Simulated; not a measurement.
```yaml
crystal:
  lattice:
    - [3.99729, 0.00000, 0.00000]
    - [-1.99864, 3.46175, 0.00000]
    - [0.00000, 0.00000, 26.24766]
  atoms:
    - { symbol: Be, position: [0.00000, 0.00000, 0.00009] }
    - { symbol: Te, position: [0.00000, 0.00000, 0.09401] }
    - { symbol: Be, position: [0.66667, 0.33333, 0.12544] }
    - { symbol: Te, position: [0.66667, 0.33333, 0.21872] }
    - { symbol: Be, position: [0.33333, 0.66667, 0.24997] }
    - { symbol: Te, position: [0.33333, 0.66667, 0.34334] }
    - { symbol: Be, position: [0.00000, 0.00000, 0.37471] }
    - { symbol: Te, position: [0.00000, 0.00000, 0.46864] }
    - { symbol: Be, position: [0.33333, 0.66667, 0.50006] }
    - { symbol: Te, position: [0.33333, 0.66667, 0.59333] }
    - { symbol: Be, position: [0.66667, 0.33333, 0.62471] }
    - { symbol: Te, position: [0.66667, 0.33333, 0.71862] }
    - { symbol: Be, position: [0.33333, 0.66667, 0.75019] }
    - { symbol: Te, position: [0.33333, 0.66667, 0.84402] }
    - { symbol: Be, position: [0.66667, 0.33333, 0.87544] }
    - { symbol: Te, position: [0.66667, 0.33333, 0.96872] }
```

Method: PBE (plane waves to 420 eV, PAW). No spin–orbit coupling; with elements this heavy it can move edges by tenths of an eV. Its k-point mesh 9×9×2, Fermi–Dirac width 0.01 eV.

Which polytype is this, and how does it compare with the cubic form?

BeTe 8H (hcchchhc), stacking ACBABCBC, hexagonality 50 %, space group P3m1 (a stacking that need not occur in nature); +2.1 meV/atom against 3C, layer spacing over a = 0.8208 (ideal 0.8165).
